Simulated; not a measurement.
## ZnSe: response to strain

Consider ZnSe in the zinc blende structure (space group F-43m, No. 216; a = 5.568 Å). Axes: x, y, z lie along the cube axes.

Strains are applied to the cell and any free atomic positions relax; under biaxial strain the out-of-plane vector relaxes too.

Calculations: plane-wave PAW DFT at the LDA level (unnamed code 420 eV), scalar-relativistic without spin-orbit coupling.

Candidates:
(a) biaxial strain −1.00 %, plane normal [001], relaxed out of plane
(b) biaxial strain +3.00 %, plane normal [001], relaxed out of plane
(c) biaxial strain +1.00 %, plane normal [001], relaxed out of plane
(d) biaxial strain −0.50 %, plane normal [001], relaxed out of plane
(e) biaxial strain +2.50 %, plane normal [001], relaxed out of plane

Order them by out-of-plane strain, highest first.

(a) biaxial strain −1.00 %, plane normal [001], relaxed out of plane (+1.19 %), (d) biaxial strain −0.50 %, plane normal [001], relaxed out of plane (+0.60 %), (c) biaxial strain +1.00 %, plane normal [001], relaxed out of plane (-1.22 %), (e) biaxial strain +2.50 %, plane normal [001], relaxed out of plane (-3.08 %), (b) biaxial strain +3.00 %, plane normal [001], relaxed out of plane (-3.71 %)

Whether these cells are dynamically stable was not tested.
